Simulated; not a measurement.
# What 5 layers does to NaCl

Consider NaCl in the rock salt structure (space group Fm-3m, No. 225; a = 5.696 Å). Axes: x, y, z lie along the cube axes.

Perturbation: a free-standing slab of 5 layers (10 atoms, 2 a layer) is cut normal to the z axis, with 15 Å of vacuum and the in-plane cell held at bulk.

The values are results of plane-wave PAW DFT at the PBE level (unnamed code 420 eV), no spin-orbit coupling, not measurements. k-mesh 8×8×1 (Γ-centred); smearing 0.05 eV (Fermi–Dirac), for the changed cell.

```json
[
 {"quantity": "layer's space group (with vacuum)", "base": "–", "changed": "P4/mmm (No. 123)", "shift": "–"},
 {"quantity": "band gap", "base": "5.00 eV", "changed": "4.97 eV", "shift": "-0.024 eV"},
 {"quantity": "gap character", "base": "–", "changed": "direct at Γ", "shift": "–"},
 {"quantity": "valence-band top at Γ (three highest levels, from the VBM)", "base": "0.00, 0.00, 0.00 eV", "changed": "0.00, 0.00, -0.05 eV", "shift": "–"},
 {"quantity": "excess energy per area of both faces (slab less bulk energy over the cell's area: twice a surface energy)", "base": "–", "changed": "0.29 J/m²", "shift": "–"},
 {"quantity": "thickness between the outermost nuclei", "base": "–", "changed": "11.48 Å", "shift": "–"},
 {"quantity": "change of the spacing d23 from its bulk value of 2.848 Å", "base": "–", "changed": "+0.2 %", "shift": "–"}
]
```

Cost of the whole job for the changed cell (relaxation, final SCF and bands): about 90 core-seconds (a rough figure).

Slab and bulk use different k-meshes, which limits the precision of the excess energy. No phonon test of stability was made. k-point labels follow each cell's own Brillouin zone.
